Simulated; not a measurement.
**Effect of biaxial strain +1.00 %, plane normal [001], relaxed out of plane on SiC**

Consider SiC in the zinc blende structure (space group F-43m, No. 216; a = 4.380 Å). Axes: x, y, z lie along the cube axes.

It is then changed as follows: biaxial strain +1.00 %, plane normal [001], relaxed out of plane (Cartesian); in-plane vectors clamped, the third vector and the atoms free.

All numbers come from PBE/PAW, no SOC. Γ-centred 13×13×13 mesh, Fermi–Dirac width 0.05 eV.

```csv
quantity,base,changed,shift
shortest interatomic distance,1.896 Å,1.905 Å,+0.0085 Å
energy relative to the base (free energy F),0 meV/atom,+2.7 meV/atom,+2.7 meV/atom
"pressure (mean of the normal stresses, compression positive)",0.00 GPa,-2.75 GPa,-2.75 GPa
band gap,1.37 eV,1.21 eV,-0.16 eV
gap character,–,"indirect, Γ → M",–
electron mass,"0.68 mₑ along k, 0.23 mₑ across (at X)","0.67 mₑ along k, 0.23 mₑ across (at X)",–
hole mass,–,"0.36 mₑ out of plane, 0.58 mₑ in plane (at Γ)",–
"valence-band top at Γ (three highest levels, from the VBM)","0.00, 0.00, 0.00 eV","0.00, -0.11, -0.11 eV",–
"valley order (the lowest conduction-band minima on the path, energy above the VBM, named in the base's zone)",X along ⟨100⟩ 1.37 eV,X along [001] 1.21 eV; X along [100] 1.36 eV,–
out-of-plane strain,–,-0.67 %,–
ratio −ε⊥/ε∥,–,0.67,–
mean in-plane stress (compression positive),–,-4.1 GPa,–
```

Masses are band curvatures over ±0.01 Å⁻¹ around the edge. Along k means along the line from Γ to the band edge. No phonon test of stability was made. k-point labels follow each cell's own Brillouin zone.
